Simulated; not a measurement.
Band gap of HfCl4 (P2/c, No. 13) at several levels of theory

No measured value is used here.

```tsv
level (code)	value (eV)	cell (Å³/atom)
LDA	3.66	24.96
PBEsol	4.09	30.45
HSE06	5.46	30.39
PBE0	6.22	30.39
```

Computed values are for a static lattice. Levels without +SOC have no spin–orbit coupling; where heavier elements are present it shifts gaps, mostly down, and can invert bands.  LDA, PBEsol, HSE06, PBE0: the gap is read on the k mesh or supercell of the run alone and can be too large. Values are at the level's own equilibrium cell; HSE06 at the PBEsol cell; PBE0 at the PBEsol cell. K meshes differ between the levels. The program's density-functional and Hartree–Fock values are scalar-relativistic unless marked +SOC, with PAW data made under PBE.

The program is a first-principles code.
